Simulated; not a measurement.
Thickness series in hypothetical rock salt WGe

Consider WGe in the rock salt structure (space group Fm-3m, No. 225; a = 5.0977 Å; a hypothetical phase, not in the database extracts checked). Axes: x, y, z lie along the cube axes.

Free-standing slabs (2 atom(s) a layer) normal to the z axis with 15 Å of vacuum; in-plane cell held at bulk. The atoms were relaxed from their bulk positions, and each slab kept the symmetry it started with, so the single layer stays flat and may not be a minimum.

Level of theory: PBEsol (PAW, no spin-orbit coupling).

Notes on the quantities. layer's space group: with vacuum.

```tsv
case	layer's space group	thickness between the outermost nuclei	shortest interatomic distance
base	–	–	4.817 bohr
1 layer	P4/mmm (No. 123)	–	4.817 bohr
2 layers	P4/nmm (No. 129)	3.74 Å	4.962 bohr
3 layers	P4/mmm (No. 123)	5.71 Å	4.451 bohr
4 layers	P4/nmm (No. 129)	9.11 Å	4.873 bohr
5 layers	P4/mmm (No. 123)	12.60 Å	4.699 bohr
6 layers	P4/nmm (No. 129)	14.42 Å	4.867 bohr
7 layers	P4/mmm (No. 123)	17.50 Å	4.520 bohr
```

No phonon test of stability was made. The final runs are not spin-polarised. WGe has a high density of states at the Fermi level and may be magnetic at this level.
